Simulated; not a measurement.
## What biaxial strain +1.09 %, plane normal [001], relaxed out of plane does to PbI2

Take PbI₂ in the CdI2 type structure (space group P-3m1, No. 164; a = 4.560 Å, c = 7.056 Å) as the base. Axes: x lies along a and z along c of the hexagonal cell.

Modification: biaxial strain +1.09 %, plane normal [001], relaxed out of plane (Cartesian); in-plane vectors clamped, the third vector and the atoms free.

Method: r2SCAN+rVV10 (plane waves to 500 eV, PAW, scalar-relativistic without spin-orbit coupling), earlier PAW set. Γ-centred 8×8×5 mesh, Fermi–Dirac width 0.05 eV.

```tsv
quantity	base	changed	shift
volume per atom	42.36 Å³	42.81 Å³	+0.45 Å³
pressure (mean of the normal stresses, compression positive)	0.00 GPa	-0.20 GPa	-0.20 GPa
band gap	2.59 eV	2.56 eV	-0.022 eV
gap character	direct at A	direct at A	–
width of the top valence band	0.92 eV	0.82 eV	-0.10 eV
electron mass	1.3 mₑ along k, 0.24 mₑ across (at A)	1.4 mₑ along k, 0.25 mₑ across (at A)	–
valley order (the lowest conduction-band minima on the path, energy above the VBM, named in the base's zone)	–	A (0, 0, 1/2) 2.56 eV; M (0, 1/2, 0) 3.24 eV	–
out-of-plane strain	–	-1.10 %	–
ratio −ε⊥/ε∥	–	1.01	–
```

Final structure (turned so that z lies along the plane normal):

```
CELL_PARAMETERS angstrom
      4.61004     0.00000     0.00000
      2.30502     3.99241     0.00000
      0.00000     0.00000     6.97804
ATOMIC_POSITIONS crystal
  Pb 0.00000 0.00000 0.00000
  I  0.33333 0.33333 0.26558
  I  0.66667 0.66667 0.73442
```

With I and Pb present, leaving out spin-orbit coupling can change the band edges. Masses are band curvatures over ±0.01 Å⁻¹ around the edge. Along k means along the line from Γ to the band edge. Whether these cells are dynamically stable was not tested.

The program is an electronic-structure code.
